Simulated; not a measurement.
This concerns the surface energy of the Mg(0001) slab, the mean of its two faces. Reaction: 16 Mg (hcp) → cell A.

A: a slab of Mg (hcp, P6₃/mmc) cut along (0001), 16 atoms, hexagonal cell of 3.19 Å (8.8 Å²), symmetry P-3m1 within 0.02 Å, 39.1 Å thick under 16 Å of vacuum, in-plane vectors held at the crystal's; planes from bottom to top: Mg × 16; all atoms within 0.5 Å of the crystal's sites, in a cell too small to show a reconstruction; spin state with PBE: run without spin.

The program with PAW potentials; structures come from PBE relaxations, nuclei static, no net charge. The program runs with its PAW set soft_1. Other levels take these structures. The lattices are those relaxed with PBE, so at other levels the solids can be strained, which adds to the spread. A dispersion term (D3(BJ), or D4 for r2SCAN) was computed beside these levels and is taken off wherever the name lacks it.

Measured surface energy, not of this face alone: 0.79 J/m² (polycrystalline surface; as tabulated in arXiv:1107.0544). It is no value for one ideal face, so it sets the scale and ranks no level.

What do the levels (PBE, LDA, PBEsol, RPBE, r2SCAN) give beside the measured value?


```json
[
 {"Level": "PBE", "computed (J/m²)": "0.53", "computed less measured": "-0.26"},
 {"Level": "LDA", "computed (J/m²)": "0.62", "computed less measured": "-0.17"},
 {"Level": "PBEsol", "computed (J/m²)": "0.60", "computed less measured": "-0.19"},
 {"Level": "RPBE", "computed (J/m²)": "0.47", "computed less measured": "-0.32"},
 {"Level": "r2SCAN", "computed (J/m²)": "0.59", "computed less measured": "-0.20"}
]
```

The levels shown span 0.15 J/m², from RPBE (0.47) to LDA (0.62).
